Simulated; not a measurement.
A stack in vacuum: 2 layers of WS2, twisted by 13.2° from the antiparallel setting (WS2 trigonal-prismatic (1H)).

The numbers are results of PBE+D3(BJ) (plane waves to 420 eV, PAW), not measurements. Scalar-relativistic, without spin–orbit coupling; with elements this heavy it can move edges by tenths of an eV. Its k-point mesh 3×3×1, Fermi–Dirac width 0.01 eV. A dipole correction is on.

Q: Predict its spacing, binding and gap.

A: 
```
Property                                                                         Result
---------------------------------------------------------------------  ----------------
gap between facing atomic planes                                                 3.17 Å
step of the vacuum level across the stack (top less bottom)                     0.00 eV
interaction energy of the frozen layers                                    -27.7 meV/Å²
interaction energy without the D3 term at this geometry                     +6.8 meV/Å²
PBE gap over the mesh and listed points off it                                  1.55 eV
valence and conduction edges under the vacuum level of the lower face  5.38 and 3.83 eV
```
